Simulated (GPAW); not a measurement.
```yaml
crystal:
  lattice:
    - [3.21967, 0.00000, 0.00000]
    - [0.00000, 4.55330, 0.00000]
    - [0.00000, 0.00000, 20.45480]
  atoms:
    - { symbol: Zn, position: [0.50000, 0.25000, 0.39111] }
    - { symbol: Zn, position: [0.50000, 0.75000, 0.50000] }
    - { symbol: Zn, position: [0.50000, 0.25000, 0.60889] }
    - { symbol: Au, position: [0.00000, 0.75000, 0.39111] }
    - { symbol: Au, position: [0.00000, 0.25000, 0.50000] }
    - { symbol: Au, position: [0.00000, 0.75000, 0.60889] }
```

Computed with PBE, GPAW PAW datasets PBE (gpaw-data 1.0.1) (plane waves; GPAW).

The set-up and first iterations of a GPAW log for a (110) slab of ZnAu (cut from a parent of space group no. 221; 6 atoms in the cell):

```
Input parameters:
  convergence: {density: 1e-05,
                energy: 1e-05}
  kpts: {gamma: True,
         size: (10, 7, 1)}
  maxiter: 150
  mode: {ecut: 850,
         name: pw}
  nbands: -10
  occupations: {name: marzari-vanderbilt,
                width: 0.1}
  symmetry: {symmorphic: False,
             tolerance: 0.0005}
  xc: PBE

species:
  Zn:
    name: Zinc
    Z: 30.0
    valence: 12
    core: 18
    charge: 0.0
    file: Zn.PBE.gz

    # Using partial waves for Zn as LCAO basis

  Au:
    name: Gold
    Z: 79.0
    valence: 11
    core: 68
    charge: 0.0
    file: Au.PBE.gz

    # Using partial waves for Au as LCAO basis

Reference energy: -1696378.793287  # eV

Spin-paired calculation

Convergence criteria:
 Maximum [total energy] change in last 3 cyles: 1e-05 eV / valence electron
 Maximum integral of absolute [dens]ity change: 1e-05 electrons / valence electron
   [... lines left out ...]
  Linear mixing parameter: 0.05
  old densities: 5
  Damping of long wavelength oscillations: 50

Hamiltonian:
  XC and Coulomb potentials evaluated on a 48*64*280 grid
  External potential:
    NoExternalPotential

XC parameters: PBE with 2 nearest neighbor stencil

Number of atoms: 6
Number of atomic orbitals: 54
Number of bands in calculation: 44
Number of valence electrons: 69
Bands to converge: occupied

Density initialized from atomic densities
  44 bands from LCAO basis set

Atomic positions and initial magnetic moments

Positions:
   0 Zn     1.609833    1.138324    7.999995    ( 0.0000,  0.0000,  0.0000)
   1 Zn     1.609833    3.414971   10.227400    ( 0.0000,  0.0000,  0.0000)
   2 Zn     1.609833    1.138324   12.454805    ( 0.0000,  0.0000,  0.0000)
   3 Au     0.000000    3.414971    7.999995    ( 0.0000,  0.0000,  0.0000)
   4 Au     0.000000    1.138324   10.227400    ( 0.0000,  0.0000,  0.0000)
   5 Au     0.000000    3.414971   12.454805    ( 0.0000,  0.0000,  0.0000)

Unit cell:
           periodic     x           y           z      points  spacing
  1. axis:    yes    3.219666    0.000000    0.000000    24     0.1342
  2. axis:    yes    0.000000    4.553295    0.000000    32     0.1423
  3. axis:    yes    0.000000    0.000000   20.454800   140     0.1461

  Lengths:   3.219666   4.553295  20.454800
  Angles:   90.000000  90.000000  90.000000

Effective grid spacing dv^(1/3) = 0.1408
     iter     time        total  log10-change:
                         energy   eigst   dens
iter:   1 --:--:--   -13.851659
iter:   2 --:--:--   -13.909470   -0.40  -1.37
iter:   3 --:--:--   -13.287668   -1.37  -1.39
iter:   4 --:--:--   -13.341195   -1.27  -1.54
iter:   5 --:--:--   -13.520480   -1.76  -1.81
```

Question: How does the run end?

Answer: The run converged in 26 iterations. Its thresholds were met; that alone does not show that basis and mesh suffice. It ends on: free energy E − TS (from the program's reference atoms) -13.0512 eV; Fermi level (on the code's own zero) -0.40 eV; pressure averaged over the cell with its vacuum -1.72 GPa; largest force (vector length) 0.148 eV/Å. The log goes on:

```
   [... 5 lines left out ...]
iter:  11 --:--:--   -13.052984   -4.14  -2.95
iter:  12 --:--:--   -13.051963   -4.18  -3.16
iter:  13 --:--:--   -13.051219   -4.06  -3.36
iter:  14 --:--:--   -13.051224   -4.88  -3.60
iter:  15 --:--:--   -13.051219c  -5.61  -3.68
iter:  16 --:--:--   -13.051218c  -5.77  -3.79
iter:  17 --:--:--   -13.051208c  -6.39  -4.14
iter:  18 --:--:--   -13.051181c  -5.54  -4.18
iter:  19 --:--:--   -13.051181c  -6.49  -4.32
iter:  20 --:--:--   -13.051179c  -6.74  -4.37
iter:  21 --:--:--   -13.051184c  -6.39  -4.52
iter:  22 --:--:--   -13.051181c  -7.45c -4.67
iter:  23 --:--:--   -13.051180c  -7.31  -4.76
iter:  24 --:--:--   -13.051179c  -7.61c -4.85
iter:  25 --:--:--   -13.051179c  -7.24  -4.89
iter:  26 --:--:--   -13.051179c  -7.49c -5.19c
Converged after 26 iterations.

Dipole moment: (-0.000000, 0.255357, -0.000000) |e|*Ang

Energy contributions relative to reference atoms: (reference = -1696378.793287)

Kinetic:        -44.625235
Potential:      +40.335309
External:        +0.000000
XC:              -9.252950
Entropy (-ST):   +0.000131
Local:           +0.491566
SIC:             +0.000000
--------------------------
Free energy:    -13.051179
Extrapolated:   -13.051179

Showing only first 2 kpts
 Kpt  Band  Eigenvalues  Occupancy
  0    32     -2.80773    2.00000
  0    33     -1.02889    2.00000
  0    34     -0.75959    2.00017
  0    35      1.25722    0.00000

  1    32     -2.63177    2.00000
  1    33     -2.15298    2.00000
  1    34     -0.53563    2.16247
  1    35     -0.30980    0.07448

Fermi level: -0.40312

No gap
No difference between direct/indirect transitions
Energy (eV): -13.051179

Forces in eV/Ang:
  0 Zn    0.00000    0.00000   -0.14755
  1 Zn    0.00000   -0.00000    0.00000
  2 Zn    0.00000    0.00000    0.14755
  3 Au    0.00000    0.00000   -0.04781
  4 Au    0.00000    0.00000    0.00000
  5 Au    0.00000    0.00000    0.04781

Stress tensor:
     0.018424     0.000000     0.000000
     0.000000     0.016452     0.000000
     0.000000     0.000000    -0.002682
Stress (GPa, Voigt): [ 2.9518  2.6359 -0.4296  0.      0.      0.    ]
```

For comparison: a first run was changed to give this one (kpts: 12 9 1 → 10 7 1), and from it to this one the free energy falls by 2.1 meV/atom and the largest force goes from 0.165 to 0.148 eV/Å.

The starting cell comes from a database of computed structures (which also holds hypothetical and non-ambient phases and stackings), without a prior relaxation at this level. The slab is cut from that crystal, and its faces are unrelaxed. Its lattice was rescaled in the plane by a random factor within 2.5 % of one. Spin-orbit coupling is off.

The run was DFT PBE, plane waves, GPAW PAW datasets PBE (gpaw-data 1.0.1). Main settings of its input:

```
setting                           value
-------------------  ------------------
mode                                 pw
ecut                             850 eV
xc                                  PBE
kpts                             10 7 1
mesh shift (steps)                0 0 0
occupations.name     marzari-vanderbilt
occupations.width                0.1 eV
nbands                              -10
convergence.density    1e-05 e/electron
convergence.energy    1e-05 eV/electron
symmetry.symmorphic               false
symmetry.tolerance               0.0005
```
